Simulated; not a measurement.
A structure of Pd 3C slid on a slip plane off equilibrium:

```yaml
crystal:
  lattice:
    - [2.78810, 0.00000, 0.00000]
    - [-1.39405, 2.41457, 0.00000]
    - [0.27881, 0.00000, 20.48827]
  atoms:
    - { symbol: Pd, position: [0.00000, 0.00000, 0.00000] }
    - { symbol: Pd, position: [0.32222, 0.66667, 0.11111] }
    - { symbol: Pd, position: [0.64444, 0.33333, 0.22222] }
    - { symbol: Pd, position: [0.96667, 0.00000, 0.33333] }
    - { symbol: Pd, position: [0.28889, 0.66667, 0.44444] }
    - { symbol: Pd, position: [0.61111, 0.33333, 0.55556] }
    - { symbol: Pd, position: [0.93333, 0.00000, 0.66667] }
    - { symbol: Pd, position: [0.25556, 0.66667, 0.77778] }
    - { symbol: Pd, position: [0.57778, 0.33333, 0.88889] }
```

Calculation: PBE (plane waves to 420 eV, PAW). Spin–orbit coupling is left out. Its k-point mesh 21×21×3, Fermi–Dirac width 0.05 eV.

Question: What forces act on the atoms (eV/Å, in the order given)?

Answer: 
| atom | Fx | Fy | Fz |
|---|---|---|---|
| Pd1 | -0.248 | -0.068 | 0.119 |
| Pd2 | 0.031 | 0.001 | 0.010 |
| Pd3 | -0.001 | 0.000 | 0.001 |
| Pd4 | -0.003 | -0.001 | 0.001 |
| Pd5 | 0.000 | 0.000 | 0.000 |
| Pd6 | 0.003 | 0.001 | -0.001 |
| Pd7 | 0.001 | 0.000 | -0.001 |
| Pd8 | -0.031 | -0.001 | -0.010 |
| Pd9 | 0.248 | 0.068 | -0.119 |
